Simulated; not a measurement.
Consider ZrSe$_{2}$ in the CdI2 type structure (space group P-3m1, No. 164; a = 3.660 Å, c = 5.841 Å; layered, stacked along the Cartesian z axis; relaxed with 0.1 eV smearing). Axes: x lies along a and z along c of the hexagonal cell.

Computed with PBEsol-D3(BJ) (plane waves to 420 eV, PAW, spin-orbit coupling left out).

Now apply this change: tensile biaxial strain of 0.50 % in the plane normal to [001], as in epitaxy on a mismatched substrate; the out-of-plane cell vector and the atoms relax.

### Question
Estimate the effect on the in-plane stress.

### Answer
The mean in-plane stress (compression positive) amounts to -0.7 GPa.

No phonon test of stability was made. The final runs are not spin-polarised.

The program is a quantum-chemistry and plane-wave code.
